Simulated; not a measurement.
BeSe (F-43m), the program with PBEsol with spin-orbit coupling, rigid bands: N_v = 2.23e19 cm⁻³ at 300 K and a hole conductivity mass of 0.564 mₑ.

**Question.** For 1e16 holes per cm³ at 300 K, place the Fermi level, estimate the Seebeck coefficient of a parabolic band with constant τ, and give mobility and conductivity for τ = 50 fs.

**Answer.** The level lies k_BT ln(N_v/p) = 0.199 eV above the valence-band maximum. S ≈ +(k_B/e)[ln(N_v/p) + 5/2] = 880 μV/K, against 881 μV/K from the full bands (mean over directions). μ = eτ/m = 156 cm²/(V·s) and σ = peμ = 0.250 S/cm. τ is assumed, not computed.

Band transport and this doping are assumed; polarons and phonon drag are left out.
